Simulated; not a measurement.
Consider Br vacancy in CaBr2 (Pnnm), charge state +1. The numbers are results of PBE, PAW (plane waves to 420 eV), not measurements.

Cell of 48 host sites held at the relaxed PBE lattice; the Γ point alone; Fermi-Dirac width 0.01 eV, spin-restricted; finite-size errors left in. Static, classical nuclei. The charge state is imposed; whether it is stable for some Fermi level was not computed. Forms of the defect that were not tried may lie lower.

Barriers: single points on a 2×2×2 k-point mesh shifted by half a step at the bands' geometries (they differ from the bands' own by up to 0.08 eV, and are uncertain by about as much).

The step: a nearby Br atom hops onto the vacant site; the atom moves 3.57 Å along (-0.42, -0.32, 0.00) of the unit cell; the moving atom starts with neighbours 2 Ca at 2.84, Ca at 3.09 Å and ends with 2 Ca at 2.84, Ca at 3.09 Å.

Question: What is the computed migration barrier of this step (PBE, PAW)?

Answer: 0.67 eV, the same both ways. At the saddle the moving atom has neighbours 2 Ca at 2.60 Å. The saddle point's order was not checked, and it lies on a symmetry element of the cell, where a band can be held.
